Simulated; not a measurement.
Antifluorite K₂O, treated with r²SCAN-D4 (PAW).

Run with plane-wave cutoff 560 eV, 10×10×10 k mesh, Fermi–Dirac smearing 0.01 eV, scalar-relativistic PAW data made under PBE.

Computed at the level's own relaxed cell.

### Question
What does this level give for the equilibrium volume per atom, lattice parameter a, band gap and smallest direct gap on the k points sampled?

### Answer

* **equilibrium volume per atom**: 21.31 Å³/atom
* **lattice parameter a**: 6.347 Å
* **band gap**: 2.28 eV (indirect)
* **smallest direct gap on the k points sampled**: 2.81 eV

Measured, for comparison: equilibrium volume per atom 22.26 Å³/atom, lattice constant a 6.440 Å (temperature not stated, no zero-point or thermal correction; as tabulated in Syrotyuk et al. (2015), arXiv:1510.06546). Computed (rounded) less measured: equilibrium volume per atom -4.3 %, lattice constant a -1.4 %. A static lattice is as a rule a little smaller and stiffer than an uncorrected measurement, which narrows the difference in the lattice constant a and would widen misses of the other sign.

Computed values are for the static lattice.
